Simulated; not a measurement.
## Defect calculation: Mg on the Al site (Mg_Al) in fcc Al

These are PBE, PAW (plane waves to 420 eV) values and carry that method's errors. Cell and caveats: 108-site cell; 4×4×4 shifted k-points; start: the Al site; only this cell size was run; the relaxation kept the symmetry of the starting site.

Neighbours after relaxation, in Å: of the Mg atom: Al 2.89, Al 2.89, Al 2.89, Al 2.89, Al 2.89, Al 2.89, Al 2.89, Al 2.89 (the shell may go on).

Formation energies E_f are those of the neutral cell. Chemical conditions: impurity bounded by its compound with the host (Δμ(Al) = 0.00 eV, Δμ(Mg) = -0.035 eV, bounded by Mg17Al12 (I-43m); only phases computed here count, gases as isolated molecules at 0 K). Reference phases: Al: fcc Al, Mg: hcp Mg.

```json
[
 {"charge": "0", "moment (μB)": "not spin-polarised", "point group": "Oh", "largest move off a lattice site (Å)": "0.03", "E_f, impurity bounded by its compound with the host (eV)": "0.10"}
]
```

Point groups are those of the whole cell at tolerances of 0.03 and 0.1 Å ("near" where only the looser one holds); none is given for unsettled states.

All states together cost roughly 4 core-minutes.
